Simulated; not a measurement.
Cell and atoms of amorphous Si51N68 on silicon (001): Atoms 1 to 81 are the crystal's; the lateral cell is the crystal's, and c was relaxed.

```xyz
200
Lattice="11.6036 0.0000 0.0000 0.0000 11.6036 0.0000 0.0000 0.0000 23.3077" Properties=species:S:1:pos:R:3 pbc="T T T"
Si    11.5246    11.3921     0.3913
Si    11.3622     3.9116     0.5030
Si     0.3819     7.6761     0.6233
Si     3.1292    11.4961     0.1479
Si     3.8236     3.8381    22.4217
Si     3.6695     6.7125    22.9321
Si     6.5965    10.5336    23.3044
Si     9.2163     4.5614     0.0096
Si     7.6398     8.0451     0.2436
Si    11.1706     1.8730     1.6365
Si    11.5734     5.7590     1.8809
Si    11.4036     9.6003     1.8485
Si     3.7666     2.1334     1.4625
Si     3.7162     5.4832     1.6684
Si     3.4012     9.5578     1.5658
Si     7.3431     3.3898     0.7210
Si     7.7226     5.9608     1.4767
Si     7.4926     9.6893     1.9755
Si     1.6616     1.9221     2.8549
Si     1.8990     5.8250     3.1698
Si     1.7288     9.7101     3.1608
Si     5.8163     2.0339     2.9068
Si     5.7153     5.8073     2.9031
Si     5.3737     9.6956     2.9906
Si     9.1400     2.1563     2.9714
Si     9.5237     6.0545     3.0487
Si     9.4647     9.9650     3.1567
Si     1.7161     0.0993     4.3522
Si     1.7122     3.7870     4.3204
Si     1.8397     7.7801     4.5041
Si     5.6051     0.0756     4.2751
Si     5.6049     3.8989     4.3405
Si     5.5470     7.7634     4.3286
Si     9.3913     0.3055     4.4369
Si     9.4239     4.0453     4.3529
Si     9.4549     7.9793     4.3985
Si    11.3867     0.2215     5.7006
Si    11.3933     3.9441     5.6748
Si    11.4158     7.9399     5.6948
Si     3.6665     0.0681     5.6570
Si     3.6207     3.7638     5.6703
Si     3.7638     7.6959     5.8914
Si     7.4642     0.1264     5.7491
Si     7.4837     3.9431     5.7463
Si     7.4863     7.9196     5.6679
Si    11.3899     2.0671     7.1348
Si    11.3835     5.9538     6.8978
Si    11.3463     9.8800     7.0395
Si     3.6576     1.8823     7.1468
Si     3.5241     5.6315     7.0979
Si     3.6816     9.7725     7.0743
Si     7.4563     2.0307     7.1728
Si     7.5322     5.9554     6.9481
Si     7.4955     9.8214     7.0760
Si     1.7148     2.0428     8.5275
Si     1.5995     5.9926     8.3201
Si     1.6800     9.9405     8.3637
Si     5.5362     1.8553     8.6123
Si     6.0831     6.0103     8.7759
Si     5.5999     9.9090     8.4470
Si     9.4390     1.9581     8.4637
Si     9.4827     5.8914     8.1673
Si     9.4228     9.8755     8.4275
Si     1.5615     0.1114     9.9635
Si     1.6258     4.1244     9.6869
Si     1.8360     7.9842     9.6213
Si     5.6010    11.5856    10.1082
Si     4.9573     3.9014     9.6122
Si     5.6966     8.0503     9.8070
Si     9.4282     0.1276     9.9945
Si     9.4819     4.0127     9.5484
Si     9.4556     7.7942     9.5055
Si    11.2699    11.3419    11.4587
Si    11.2842     4.3701    10.9256
Si    11.4101     7.5689    10.6852
Si     3.5067    11.2083    11.2267
Si     3.3445     4.1671    11.3110
Si     3.7328     8.0904    11.0538
Si     7.5976    11.2693    11.5550
Si     7.6524     4.0496    10.8800
Si     7.6923     8.0798    11.0183
Si     9.2145     5.5783    15.0824
Si     3.0201     1.7552    13.4966
Si     6.1243     0.2090    21.1270
Si     5.5153     2.4188    22.9215
Si     8.2305     3.6143    16.2963
Si     4.1634     3.6664    18.4644
Si     6.2748     5.1691    15.9436
Si     2.9235     5.4855    20.7313
Si     5.4919    11.0263    16.0411
Si    11.4235     1.8887    20.1021
Si     2.2061     7.8701    14.6066
Si     8.7973     2.0566    18.8011
Si     0.5640     5.6532    15.5768
Si     1.0785     6.1798    12.7661
Si    10.7002     3.2524    16.4417
Si     8.0004     6.0307    18.3882
Si     4.9053     5.8824    18.4396
Si     0.3718    11.5169    21.2476
Si     7.7876     2.5520    12.6574
Si    10.1604     7.1055    19.2047
Si    10.2584    11.0054    19.0977
Si     6.2833     5.4886    21.2326
Si     3.4952     8.0590    20.3026
Si     0.9415     4.0295    20.4060
Si     9.0805    10.1357    21.7218
Si     7.9247    11.1875    17.2913
Si     0.9195     0.8201    15.5229
Si     5.3579    10.1032    18.7054
Si    10.7292    10.7596    14.9903
Si     1.0487     7.0272    21.1851
Si     3.3502     6.2728    12.4072
Si     2.8540    10.2276    16.5246
Si     0.9543     9.1876    19.0800
Si     5.0688     9.2596    21.7815
Si     5.0508     7.2086    15.0534
Si     3.7019     1.6262    16.2812
Si     6.5567     3.2666    20.4327
Si    10.8090     8.0217    14.2923
Si     7.0815    10.6574    14.0745
Si     1.1028     3.3177    13.3115
Si     9.5256     4.3784    20.4337
Si    10.2120     1.8781    12.0101
Si     0.5436     8.3419    16.8020
Si     7.5957     5.8650    13.4497
Si     3.7561    10.2744    13.6050
Si     8.5576     8.8557    13.2849
Si     1.3178     3.0530    17.5023
Si     5.8876     1.2516    18.3793
Si     5.7588     2.8866    14.2155
Si     9.8511     7.1975    21.5900
Si     8.4745     9.2748    18.6370
N      4.6032     5.1678     8.3882
N      7.5825     1.0446    18.1645
N      4.2272     2.1835    14.6969
N      7.9121     5.3816    16.6961
N      9.5432     5.4378    19.0515
N      0.9895     2.8075    19.1472
N      2.7714     9.5083    14.8905
N      9.4643    10.4879    17.6242
N      8.6563     7.6322    18.4326
N     10.1036     1.0929    19.3375
N      8.2657     3.2038    19.9956
N     10.6137     6.5020    15.2428
N     11.2404     9.1715    15.5354
N      5.0279     6.0573    16.7166
N      1.4944     7.0844    16.0343
N     10.5630    11.0012    22.2338
N      3.8717     8.1402    22.0213
N     11.4106     7.5176    22.2490
N      2.6355     3.0502    12.4357
N      1.8056     8.4005    20.3151
N      6.6018     3.4352    15.7258
N      1.4365     1.9001    14.2465
N      3.0831     2.9122    17.3123
N      7.2266    11.1614    15.7525
N      5.5531     2.8170    18.9651
N      5.1497     0.9636    16.8689
N      6.4617     5.8609    19.2133
N      6.2474     8.8366    22.9161
N      5.4415     0.0451    19.5378
N      3.6871     9.5799    11.9865
N      2.5224     0.3287    16.1721
N      2.2083     6.2884    22.1697
N      1.4833    11.4430    22.6594
N      6.2512     1.8629    21.4343
N      6.9852     9.9133    18.1483
N     10.9328     3.4149    20.8477
N      1.0611     5.6805    20.0659
N      0.9961     4.9183    14.0314
N     11.3281     3.2149    12.2523
N      5.2908    10.5954    14.3722
N      9.3006     2.8845    17.4008
N      2.6022     3.7794    21.1063
N      9.2644     9.9234    20.0370
N      9.2879     5.4921    21.7977
N     11.3993     8.0378    18.3613
N      6.3789     4.8327    10.0608
N      3.7092     6.5498    19.4995
N      9.6006     3.8780    15.1998
N      0.2815    10.6564    19.6823
N      8.8749     8.4474    22.3566
N      7.5497    11.0254    21.9007
N      7.4997     2.3825     2.1853
N      7.8389     7.3364    12.6100
N      0.2359     1.9376    16.6565
N      4.4847     5.4085    21.8508
N      3.5653     6.9128    14.0642
N      1.6894     9.4594    17.5217
N     11.4346     6.0278    11.5530
N      4.8063     9.1413    20.0028
N      8.2066     9.6087    11.6973
N      7.8948     4.4274    12.5537
N      4.9958    11.0046    22.3261
N      0.3909     4.4202    16.7828
N      0.7996     7.7337    13.4972
N      3.5038     3.8772     0.8678
N      3.3123     0.2116    12.8702
N      4.4930    10.0577    17.1655
N      6.1162     5.8737    14.3808
```

Computed with PBE, scalar-relativistic without spin-orbit coupling (plane waves to 420 eV, PAW).

The film was packed at random, melted and quenched on the CHGNet potential while the crystal's atoms were held, annealed with the faces free, and all was then relaxed with DFT. N atoms were pushed apart under 1.9 Å during the dynamics, to hinder bonds among them. The hot cell started wider than the set density and was brought back towards it in steps. It is the lowest in DFT energy of 8 quenches. It is a model cell: composition and starting density were chosen by hand. No dispersion term was used.

Cut-offs for bonds: Si-Si 2.60 Å, Si-N 2.28 Å, N-N 1.70 Å. Two cations that share two anions don't count as bonded, nor two that share one unless they lie closer than Si-Si 2.38 Å.

Task: Which bonds join crystal and film, and how many per nm² of interface (two interfaces a cell)?

Result: Si-N: 39 (14.5 per nm²), Si-Si: 7 (2.6 per nm²).

Task: Give the coordination and bond lengths of the film's atoms.

Result: 
```
Item                                                                                                                                 Result
---------------------------------  --------------------------------------------------------------------------------------------------------
Mean coordination of Si by anions  3.29 (5 with 1, 5 with 2, 12 with 3, 28 with 4, 1 with 5); 27 close contacts or bonds to cations besides
Mean coordination of N                                                                                           3.04 (65 with 3, 3 with 4)
Mean Si-N bond                                                                                                     1.765 Å (spread 0.060 Å)
Mean Si-Si bond                                                                                                    2.411 Å (spread 0.102 Å)
Bond angle at Si                                                                                                  mean 108.7°, spread 14.0°
Bond angle at N                                                                                                   mean 115.8°, spread 18.3°
```
